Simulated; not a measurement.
Surface dipole of N on the unreconstructed (110) surface of bcc W against coverage, at the site 'hollow W-W-W', the lowest in the largest cell among the sites where it stayed whole and in place in three cells or more (slabs this thin don't tell apart sites within some 0.05 eV). Each cell holds one N; the change of the work function counts from the clean slab in the same cell, the adsorption energy from ½ N2(g) (no zero-point or thermal terms).

All values below come from PBE (plane waves to 420 eV, PAW).

Slabs of 4 planes (6.6 Å), the lower half held, dipole-corrected, Fermi-Dirac smearing 0.1 eV, no spin-orbit coupling.

| area an adsorbate A (Å²) | k-mesh | Δφ (eV) | E_ads (eV) | height (Å) | moment of the cell (μB) |
|---|---|---|---|---|---|
| 64.5 | 4x4 | 0.08 | -1.80 | 1.14 | no spin |
| 28.7 | 6x6 | 0.16 | -1.91 | 1.12 | no spin |
| 7.2 | 12x12 | 1.60 | -0.90 | 1.04 | no spin |

**Question.** Work out the dipole that each adsorbate adds along the outward normal, from the Helmholtz relation, and say how it changes with coverage.

**Answer.** A sheet of dipoles p at n = 1/A per area shifts the vacuum level, Δφ = −e n p/ε₀, so p = −ε₀ A Δφ/e with ε₀ = 0.005526 e/(V·Å) and 1 e·Å = 4.803 D. A = 64.5 Å²: p = -0.029 e·Å = -0.14 D. A = 28.7 Å²: p = -0.025 e·Å = -0.12 D. A = 7.2 Å²: p = -0.064 e·Å = -0.31 D. The dipole points into the surface at the lowest coverage (positive end inward, raising the work function) and reaches 223 % of that size in the densest layer.

Topping's model of dipoles that weaken each other is not fitted: it wants three cells n × n with a clear dipole that keeps its sign and shrinks with coverage.

Binding. From the thinnest to the densest layer E_ads moves by 0.89 eV: binding is weaker in the densest layer, and the rows between don't fall in order. The k-meshes are equally dense in all three cells (12x12 for the 1x1 cell), but the slabs are thin, which leaves some hundredths of an eV open.
